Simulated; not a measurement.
The parent structure is Mg$_{2}$Ge in the anti-fluorite structure (space group Fm-3m, No. 225).

```cif
data_Ge4Mg8
_chemical_formula_sum 'Ge4 Mg8'
_space_group_name_H-M_alt 'Fm-3m'
_space_group_IT_number 225
_space_group_name_Hall '-F 4 2 3'
_cell_length_a 6.36443
_cell_length_b 6.36443
_cell_length_c 6.36443
_cell_angle_alpha 90.000
_cell_angle_beta 90.000
_cell_angle_gamma 90.000
loop_
_atom_site_label
_atom_site_type_symbol
_atom_site_symmetry_multiplicity
_atom_site_Wyckoff_symbol
_atom_site_fract_x
_atom_site_fract_y
_atom_site_fract_z
_atom_site_occupancy
Ge1 Ge 4 a 0.00000 0.00000 0.00000 1
Mg1 Mg 8 c 0.25000 0.25000 0.25000 1
```
(The calculation used a cell of 3 atoms; values per cell refer to that cell.)

The other end (x = 1) is Si$_{2}$Ge in the anti-fluorite structure (space group Fm-3m, No. 225; a hypothetical phase, not in the database extracts checked): 18.37 Å³/atom, gap zero; this end may not be an ambient phase.

Calculations: unnamed code, PBEsol, PAW, cutoff 420 eV, spin-orbit coupling left out.

Base values:

Band gap: 0.08 eV
Shortest interatomic distance: 2.756 Å

Modification: Si replaces 75.0 % of the Mg, ordered in a cell of 6 atoms (starting symmetry P-4m2) and fully relaxed.

Tabulated Pauling electronegativity and covalent radius: Mg 1.31, 1.41 Å; Si 1.90, 1.11 Å.

Starting cell:

```yaml
crystal:
  lattice:
    - [0.00000, -3.06255, -3.06255]
    - [0.00000, -3.06255, 3.06255]
    - [-6.12511, 0.00000, 0.00000]
  atoms:
    - { symbol: Ge, position: [0.00000, 0.00000, 0.00000] }
    - { symbol: Ge, position: [0.50000, 0.50000, 0.50000] }
    - { symbol: Si, position: [0.50000, 0.00000, 0.75000] }
    - { symbol: Si, position: [0.00000, 0.50000, 0.25000] }
    - { symbol: Mg, position: [0.50000, 0.00000, 0.25000] }
    - { symbol: Si, position: [0.00000, 0.50000, 0.75000] }
```

Question: Predict the new band gap and shortest interatomic distance.

Answer: The band gap changes from 0.08 eV to zero; the shortest interatomic distance drops by 0.167 Å to 2.589 Å.

These are small ordered cells, not random alloys; other orderings at the same x differ. No phonon test of stability was made. The final runs are not spin-polarised. Under x(Si) = 0.75, 6 atoms, P-4m2 the cell changed shape so far that it is another structure. The zero or small gap of Mg2Ge can change with the level of theory.
